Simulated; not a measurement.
Band structure of ScCuO2 (P1, 8 atoms in the cell).

```
CELL_PARAMETERS angstrom
      3.22138     0.00000     0.00000
     -1.61069     2.78980     0.00000
      0.00000     0.00000    11.38010
ATOMIC_POSITIONS crystal
  Sc 0.01334 0.99634 0.99731
  Sc 0.00743 0.01165 0.49887
  Cu 0.64633 0.33590 0.74962
  Cu 0.32990 0.65991 0.24965
  O  0.35671 0.68291 0.41226
  O  0.65431 0.32614 0.59140
  O  0.66400 0.34255 0.91400
  O  0.32799 0.64460 0.08689
```

Level of theory: LDA (PW92), PAW files made with PBE (plane waves).

Settings: basis.ecutwfc = 30.9 Ry; kpoints.mp_grid.grid = 5 5 2; hamiltonian.xc = lda; hamiltonian.pseudopotentials = {kind: paw} (an earlier, softer set of the program's PAW files); scf.occupations.method = fixed; kpoints.band_path.npoints = 8.

The starting cell comes from a database of computed structures (which also holds hypothetical and non-ambient phases and stackings), without a prior relaxation at this level. Its atoms were displaced at random from the sites of space group no. 194.

### Question
Predict the gap along the standard path and the places of the band edges.

### Answer
The gap along the path is 2.32 eV, direct at M to within 0.01 eV.

Levels in eV from the top of the valence band on the path, bands 39 to 46:
```
point     39     40     41     42    43    44    45    46
-----  -----  -----  -----  -----  ----  ----  ----  ----
Γ      -0.84  -0.83  -0.18  -0.17  2.52  3.34  3.48  3.58
M      -0.46  -0.44  -0.17   0.00  2.32  3.08  3.50  3.80
K      -0.70  -0.29  -0.04  -0.03  2.95  3.53  4.01  4.17
A      -0.46  -0.46  -0.44  -0.43  3.10  3.21  3.34  3.48
L      -0.57  -0.53  -0.04  -0.02  2.49  2.75  3.64  3.84
H      -0.49  -0.47  -0.02  -0.01  3.14  3.24  4.02  4.17
```

Keys are those of the program.
